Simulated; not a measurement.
A structure of Pb-slab on HfS2 (a run towards one local minimum of the spacing) (HfS2 octahedral (1T); facing atoms over hollows or bridges; layers strained to one cell) off equilibrium:

```xyz
7
Lattice="3.6177 0.0000 0.0000 -1.8089 3.1330 0.0000 0.0000 0.0000 32.3910" Properties=species:S:1:pos:R:3 pbc="T T T"
S      1.8089     1.0443     9.0000
Hf     0.0000     0.0000    10.4500
S      0.0000     2.0887    11.9000
Pb     0.0000     0.0000    14.8000
Pb     0.0000     2.0887    17.6637
Pb     1.8089     1.0443    20.5273
Pb     0.0000     0.0000    23.3910
```

Method: PBE+D3(BJ) (plane waves to 420 eV, PAW). Spin–orbit coupling is left out. Its k-point mesh 15×15×1, Fermi–Dirac width 0.05 eV. A dipole correction is on.

### Question
What forces act on the atoms (eV/Å, in the order given)?

### Answer
```csv
atom,Fx,Fy,Fz
S1,0.000,0.000,0.028
Hf2,0.000,0.000,-0.460
S3,0.000,0.000,0.383
Pb4,0.000,0.000,0.153
Pb5,0.000,0.000,-0.016
Pb6,0.000,0.000,-0.032
Pb7,0.000,0.000,-0.055
```
